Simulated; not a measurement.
Pressure series in GaN

Start from GaN in the wurtzite structure (space group P6_3mc, No. 186; a = 3.1826 Å, c = 5.1854 Å).

Cell and atoms are relaxed at each pressure.

Computed with PBEsol (PAW, without spin-orbit coupling).

```tsv
pressure (GPa)	band gap (eV)
-2	1.80
-1	1.84
0	1.88
0.9	?
2.1	1.95
4.5	2.02
9	2.16
15	2.32
```

### Question
Fit E_g = E₀ + αP + βP² to the rows shown and predict the withheld row.

### Answer
Least squares on the printed values gives E₀ = 1.88 eV, α = 34.8 meV/GPa, β = -0.34 meV/GPa² (largest residual 0.00 eV); this predicts 1.91 eV, and the run gives 1.91 eV, in agreement.

Load acts through the strain it causes; cell and atoms are relaxed under it. Whether these cells are dynamically stable was not tested. GaN turns to the denser rocksalt structure only well above the highest pressure here; that phase was not computed.
